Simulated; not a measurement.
The starting structures come from a database of crystals and need not be the phases stable at ambient conditions.

 Where the default PAW files enter, the runs use the earlier of the program's two default sets.

Consider the following.

```
MgTe
1.0
    4.59020     0.00000     0.00000
    0.00000     7.43781     0.00000
    2.29510     0.00000     3.97523
Mg Te
2 2
Direct
  0.33333   0.00401   0.33333
  0.66667   0.50401   0.66667
  0.33333   0.62599   0.33333
  0.66667   0.12599   0.66667
```

Space group of this cell: P6_3mc, wurtzite. The cell is taken as given; by PBEsol its mean pressure is -0.6 GPa.

The numbers are results of PBEsol (plane waves, PAW), not measurements.

The current runs along the normal of the first two printed vectors; no spin-orbit coupling. Scaled by the factor s: all lengths (ions clamped). The meshes follow the cell: 8×4×8 and 8×4 across at s = 0.98, 8×4×8 and 8×4 across at s = 1.00, 8×4×8 and 6×4 across at s = 1.02.

```json
[
 {"s": "0.98", "mean pressure (GPa)": "1.8", "slowest mid-gap decay constant κ (1/Å)": "0.170"},
 {"s": "1.00", "mean pressure (GPa)": "-0.6", "slowest mid-gap decay constant κ (1/Å)": "0.159"},
 {"s": "1.02", "mean pressure (GPa)": "-2.3", "slowest mid-gap decay constant κ (1/Å)": "?"}
]
```

Task: Take the slope of the slowest mid-gap decay constant κ against ln s from the two given rows, extrapolate to s = 1.02, and say what the run there gives.

Result: Slope = (0.170 − 0.159) / ln 0.98 = -0.544 1/Å. The line gives 0.159 + (-0.544) × ln 1.02 = 0.148 1/Å. The run gives 0.149 1/Å, which agrees with the line within the rounding of the rows.
